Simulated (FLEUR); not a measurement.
Worked example: self-consistent single point of Ge3Sb (Fm-3m, 4 atoms in the cell) in FLEUR.

Computed with PBEsol, all-electron FLAPW (FLEUR), scalar-relativistic valence run with FLEUR.

```xyz
4
Lattice="0.0000 3.5157 3.5157 3.5157 0.0000 3.5157 3.5157 3.5157 0.0000" Properties=species:S:1:pos:R:3 pbc="T T T"
Ge     1.7578     1.7578     1.7578
Ge     5.2736     5.2736     5.2736
Ge     3.5157     3.5157     3.5157
Sb     0.0000     0.0000     0.0000
```

Reference input (self-consistent single point, DFT, PBEsol, all-electron FLAPW (FLEUR), scalar-relativistic valence): Kmax = 3.8 1/bohr; GmaxXC = 13.3 1/bohr; xcFunctional = PBEs; jspins = 1; l_soc = F; mode = hist; fermiSmearingEnergy = 0.00367493 Htr; mesh (inpgen div1-3) = 5 5 5; inpgen gamma flag = false; Gmax = 13.3 1/bohr; numbands = 0; maxIterBroyd = 99. This run's input differs from it in these lines:

```diff
@@ -37,3 +37,3 @@
    <cell>
-      <bzIntegration valenceElectrons="57.0" mode="hist" fermiSmearingEnergy="0.00367493">
+      <bzIntegration valenceElectrons="57.0" mode="gauss" fermiSmearingEnergy="0.00183747">
          <kPointListSelection listName="default-1"/>
```

Log, with long lists cut:

```
 Iteration:     1   Distance:       2.80827063 me/bohr^3
 Iteration:     2   Distance:       2.58100662 me/bohr^3
 Iteration:     3   Distance:       1.15619001 me/bohr^3
 Iteration:     4   Distance:       0.13444995 me/bohr^3
 Iteration:     5   Distance:       0.11997710 me/bohr^3
   [... 7 lines left out ...]
 Iteration:    13   Distance:       0.00002560 me/bohr^3
 Iteration:    14   Distance:       0.00001312 me/bohr^3
 Iteration:    15   Distance:       0.00001141 me/bohr^3
 Iteration:    16   Distance:       0.00000154 me/bohr^3
 Run finished successfully
 Stop message:
   Structural relaxation: Done

[file out, last iteration]
             iter=     17
[...]
          total density-effective poten   -2.0799526886E+04
          total charge density-energy d   -4.0241720348E+02
 Updated energy parameters for spin:           1
[...]
 fermi energy and band-weighting factors:

[...]
FERMIE:
          first approx. to ef    (T=0)  :   0.285004 htr   (energy of the highest occ. eigenvalue)
          number of occ. states  (T=0)  :        290
          first approx. to seigv (T=0)  : -24.548786 htr
          sum of weights of occ. states :  28.600000
          sum of semicore charge        :   0.000000 e
          fermi energy=   0.28485 har   work function=  -7.75109 ev
          number of valence electrons=  57.00000
     band-weighting factor for spin=    1
   [... lines left out ...]
          total moment                 =     0.00000
 Direct bandgap for spin            1 :    6.9219205000168316E-003  Htr
 ---->    free energy=                    -12773.4618168133 htr
   [... lines left out ...]
 TOTAL FORCE FOR ATOM TYPE=  1  X=  3.322   Y=  3.322   Z=  3.322
                       FX_TOT= 0.000000 FY_TOT= 0.000000 FZ_TOT= 0.000000
 TOTAL FORCE FOR ATOM TYPE=  2  X=  6.644   Y=  6.644   Z=  6.644
                       FX_TOT= 0.000000 FY_TOT= 0.000000 FZ_TOT= 0.000000
 TOTAL FORCE FOR ATOM TYPE=  3  X=  0.000   Y=  0.000   Z=  0.000
                       FX_TOT= 0.000000 FY_TOT= 0.000000 FZ_TOT= 0.000000
 Structural relaxation: Done
```

The run converged in 16 iterations. FLEUR gives forces in its relaxation mode, with a further iteration, so its stop message speaks of a relaxation. 

The starting cell comes from a database of computed structures (which also holds hypothetical and non-ambient phases and stackings), without a prior relaxation at this level. Spin-orbit coupling is off. Values depend on the basis (sphere radii, cutoffs, local orbitals), which need not be converged. The log's line on a gap gives a spacing of levels on this mesh, which the program prints for metals too. With mode gauss the program sets the entropy term TS to zero, so the total that the log calls a free energy is the internal energy, and isn't comparable with the free energy of a run with mode hist.

These are the values that this program gave, and no reference: the default basis lacks the next d shell.

Cost on one core of a shared machine: roughly 70 s.
